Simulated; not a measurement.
Structure of amorphous gallium oxide (Ga24O35) (periodic cell): The frame is taken from the quench, at a set temperature of 300 K (mean kinetic temperature of the stretch 315 K), run with the CHGNet potential and a short-range wall. O atoms were pushed apart under 1.9 Å during the dynamics, to hinder bonds among them. The volume is set by the preparation, not predicted. It is a model cell: composition and starting density were chosen by hand, and all elements were melted together. Formal charges leave 2 electrons over. The stretch lasted under a few ps.

```xyz
59
Lattice="9.2386 0.0000 0.0000 0.0000 9.2386 0.0000 0.0000 0.0000 9.2386" Properties=species:S:1:pos:R:3 pbc="T T T"
Ga     2.1833     5.4429     7.9182
Ga     7.1980     0.5340     4.3213
Ga     5.3185     6.6042     6.8771
Ga     1.5436     9.2277     7.9590
Ga     1.1510     6.5700     5.6835
Ga     2.8259     0.5074     1.7696
Ga     3.3850     2.6099     8.8571
Ga     4.4780     0.4772     6.7837
Ga     8.2890     1.4150     6.6236
Ga     3.4736     4.5134     4.6134
Ga     1.5643     0.4461     4.7080
Ga     7.6197     2.9193     1.8128
Ga     4.8666     7.7809     3.8052
Ga     7.8261     8.1255     8.6203
Ga     4.6788     2.1033     3.2185
Ga     2.1152     6.8733     2.9188
Ga     8.8424     4.8719     3.7529
Ga     9.2172     5.1013     0.8051
Ga     7.9209     5.0851     7.0680
Ga     5.8904     3.1321     6.4692
Ga     4.0045     7.4960     0.2677
Ga     6.9423     7.3361     1.9449
Ga     5.8556     1.1091     0.3545
Ga     1.3185     2.8399     2.7698
O      6.0985     4.9417     6.7478
O      2.7307     4.2332     9.1583
O      3.9227     0.2274     3.5107
O      0.2273     3.2438     4.1692
O      0.8969     5.6362     2.4479
O      2.2356     5.1125     5.9807
O      6.8226     7.9702     3.8090
O      8.8892     0.2729     8.0100
O      4.9320     3.2991     4.8745
O      4.6775     2.1511     7.5909
O      2.4963     0.5701     6.3310
O      2.5061     7.8910     1.2786
O      7.5216     4.7375     2.4151
O      7.0621     8.9401     0.8099
O      1.4134     7.7885     4.3833
O      3.7788     6.1624     3.6569
O      4.3168     1.6993     1.2848
O      6.3478     1.0814     5.9583
O      2.1429     1.1273     9.2323
O      4.7031     9.0128     8.5303
O      8.9376     0.6012     5.0756
O      0.1852     3.1973     1.2614
O      6.6160     1.7872     3.0349
O      6.7642     2.6337     0.1989
O      1.4938     1.0154     2.9643
O      7.0786     7.0111     7.3762
O      8.7897     5.8223     5.3881
O      7.8505     3.2381     6.6417
O      0.2448     5.0591     8.2284
O      1.5611     7.4314     7.3497
O      3.1356     3.3064     3.0806
O      8.2062     6.7573     0.7811
O      3.9317     6.3275     8.1261
O      4.8518     7.9666     5.7169
O      5.1044     7.3479     1.8335
```

Calculation: PBE, scalar-relativistic without spin-orbit coupling (plane waves to 420 eV, PAW). Sampling: the zone centre alone; Fermi-Dirac width 0.02 eV; no spin polarisation.

What static pressure (without the ions' kinetic part) does the frame have on this sampling and cutoff?

2.06 GPa

Give the forces on the atoms.


```
atom     Fx     Fy     Fz
----  -----  -----  -----
Ga1    0.09   0.34  -0.50
Ga2   -0.04  -0.77  -0.60
Ga3    0.09   0.60   0.23
Ga4   -0.17  -0.90  -1.33
Ga5    0.12   1.51   1.46
Ga6    0.15  -0.85  -0.36
Ga7   -0.62  -0.22   0.90
Ga8   -0.05  -1.98  -1.55
Ga9   -0.49   0.82   0.61
Ga10   0.35  -0.22  -0.71
Ga11   0.19  -0.96   0.39
Ga12  -0.45   0.44  -0.15
Ga13  -0.27   0.15   0.14
Ga14   0.20  -1.46  -0.04
Ga15  -0.01   0.19   0.91
Ga16   1.25   0.23  -0.89
Ga17  -0.84   0.53   0.27
Ga18  -0.49   0.12   1.24
Ga19   1.52   1.26  -0.47
Ga20   0.44  -0.62  -0.44
Ga21   1.60   0.12   0.56
Ga22  -0.10   0.52   0.55
Ga23   0.07  -1.63  -0.29
Ga24  -0.16   1.07  -0.42
O25   -1.39  -0.35  -0.20
O26   -0.09  -0.50   0.28
O27    0.31   0.58  -0.23
O28    0.40  -0.38   0.07
O29   -0.20  -0.60   0.20
O30    1.29  -0.94  -0.13
O31    0.00   0.14  -1.00
O32    0.42   0.74  -0.68
O33   -0.81   0.00  -0.63
O34   -0.18   1.25   0.20
O35    0.25   0.67   0.27
O36   -0.71   0.28   0.89
O37    0.07   0.14   0.12
O38   -0.76   1.36   0.52
O39    0.49   0.62  -1.11
O40   -0.98  -0.12   0.45
O41   -0.49   0.38   0.12
O42    0.44  -0.03   0.34
O43    0.66   0.65   0.47
O44    0.34  -0.18   0.40
O45   -0.30   0.24   0.36
O46    0.30  -0.21   0.29
O47   -0.06  -0.04  -0.07
O48    0.34   0.44   0.13
O49   -0.42  -0.32  -0.79
O50    0.95   0.54   0.64
O51   -1.50  -0.65  -0.07
O52   -0.20  -1.53   0.04
O53   -0.13   0.20  -0.57
O54   -0.38  -0.87   0.48
O55   -0.46   0.45   0.59
O56    0.85  -0.23  -0.83
O57    0.34  -0.09  -0.08
O58   -0.63   0.32   0.55
O59   -0.14  -0.26  -0.54
```
(forces in eV/Å)
